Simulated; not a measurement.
Data:

```
CELL_PARAMETERS angstrom
      0.00000     3.05587     3.05587
      3.05587     0.00000     3.05587
      3.05587     3.05587     0.00000
ATOMIC_POSITIONS crystal
  Ga 0.00000 0.00000 0.00000
  Sb 0.75000 0.75000 0.75000
```

These are PBEsol with spin-orbit coupling, rigid bands (plane waves, PAW) values and carry that method's errors. Condition of this run: spin-orbit coupling switched on. Cell: cell and atoms relaxed with PBEsol.

**Question.** Is this a good metal at this level?

**Answer.** No, it is at most a semimetal with very few carriers. No gap shows at this level, but r2SCAN opens one on the same cell, so the missing gap may be the functional's error (that test had no spin-orbit coupling). N(E_F) = 0.0035 states/eV a cell at 300 K and the Drude plasma energy along the best axis is 0.148 eV, against 9 to 13 eV for Cu, Ag and Al at such levels.
